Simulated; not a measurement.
C (diamond structure), cut as (111) film, 4 layers, monohydride; geometry relaxed with PBE. The relaxation kept the symmetry of its start, so a lower minimum of less symmetry isn't excluded. The in-plane lattice is held at the bulk value. With PBE the gap on the k-mesh of the run is 3.02 eV. k-points: Γ-centred 12×12×1 mesh; occupations: Fermi-Dirac, 0.020 eV; spin polarisation not allowed. No spin-orbit coupling.

### Question
What gap does HSE06 give on the same geometry and mesh?

### Answer
3.87 eV, wider by 0.85 eV. The lowest empty level lies near the vacuum level and may be a loosely bound state.
